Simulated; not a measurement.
Worked sum: formation energy of B2CO (P-4m2) from the elements

We look at the formation energy of B2CO (P-4m2) from the elements. Reaction: 2 B (R-3m) + C (graphite) + 1/2 O2 (gas) → B2CO (P-4m2). Negative: the products are lower in energy. The value is per atom of the solid.

B2CO (P-4m2), 4 atoms in the cell; this is a structure built by hand that this text hasn't matched to a measured one. Conventional cell: a = b = 2.6470 Å, c = 3.6602 Å, α = β = γ = 90.00°.

The program with PAW potentials; structures come from PBE+D3(BJ) relaxations, nuclei static, no net charge. The program runs with its default PAW set. Other levels take these structures. The lattices are those relaxed with PBE+D3(BJ), so at other levels the solids can be strained, which adds to the spread. A D4 dispersion term was computed beside r2SCAN and is taken off here; PBEsol was run without one.

Total energies of the cells in eV, at zero smearing width. They compare only within one column; the weights balance every element.

```csv
cell,atoms,weight,r2SCAN,PBEsol
B2CO (P-4m2),4,+6,-1134.52788,-1113.98511
B (R-3m),12,−1,-1878.62213,-1832.01293
C (graphite),4,−3/2,-1006.66207,-986.75221
O2 (gas),2,−3,-1131.96020,-1116.56354
```

r2SCAN: 6 × (-1134.52788) − (-1878.62213) − 3/2 × (-1006.66207) − 3 × (-1131.96020) = -22.671 eV; dividing by 24 atoms gives -0.94 eV/atom.

PBEsol: 6 × (-1113.98511) − (-1832.01293) − 3/2 × (-986.75221) − 3 × (-1116.56354) = -22.079 eV; dividing by 24 atoms gives -0.92 eV/atom.

What follows from the r2SCAN value: A formula unit of B2CO has 4 atoms, so it forms with -0.9446 × 4 = -3.778 eV, or -364.5 kJ/mol at 96.485 kJ/mol per eV.
